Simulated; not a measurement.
**Effective masses and thermopower of a hypothetical litharge-type SnSe monolayer (not the puckered GeS-type layer)**

Data:

```yaml
crystal:
  lattice:
    - [4.98099, 0.00000, 0.00000]
    - [0.00000, 5.08264, 0.00000]
    - [0.00000, 0.00000, 18.79633]
  atoms:
    - { symbol: Sn, position: [0.50000, 0.00000, 0.56672] }
    - { symbol: Sn, position: [0.00000, 0.50000, 0.43328] }
    - { symbol: Se, position: [0.00000, 0.00000, 0.49796] }
    - { symbol: Se, position: [0.50000, 0.50000, 0.50204] }
```

Method: PBEsol, rigid bands (plane waves, PAW, scalar-relativistic). Condition of this run: uniaxial strain xx -2 %, other axes clamped. Geometry: cell and atoms relaxed with PBEsol, then loaded as said.

* **band gap**: 0.95 eV
* **electron conductivity mass (300 K, dilute)**: 1.43 (x), 0.90 (y) mₑ
* **effective density of states N_c (300 K)**: 5.4e13 cm⁻²
* **Seebeck coefficient, n-type 1.9e12 cm⁻², 300 K**: -452 μV/K (mean of x and y)

Rigid bands; masses and Seebeck coefficients take one relaxation time τ for all states and one kind of carrier; polarons and phonon drag are left out. Spin-orbit coupling is left out.
